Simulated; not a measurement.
The parent structure is PdF$_{2}$ in the rutile structure (space group P4_2/mnm, No. 136; a = 4.8106 Å, c = 3.4713 Å).

Method: PBEsol, PAW, 420 eV (without spin-orbit coupling).

Base values:

* **Band gap**: zero
* **Pressure**: 0.0 GPa

One thing is altered: an isotropic linear strain of +4.56 %; the atoms relax in the strained cell.

Q: What happens to the largest internal atomic displacement, band gap, energy relative to the base and pressure?

A: The largest internal atomic displacement comes out as 0.093 Å; the band gap remains zero; the energy rises by 74 meV/atom; the pressure (mean of the normal stresses, compression positive) goes from zero to -10.2 GPa.

No phonon test of stability was made. Starting moments died away, wholly or in part, for the base; another magnetic solution may exist. No Hubbard U is applied, and correlation can decide whether such a compound is a metal. The final runs are not spin-polarised.
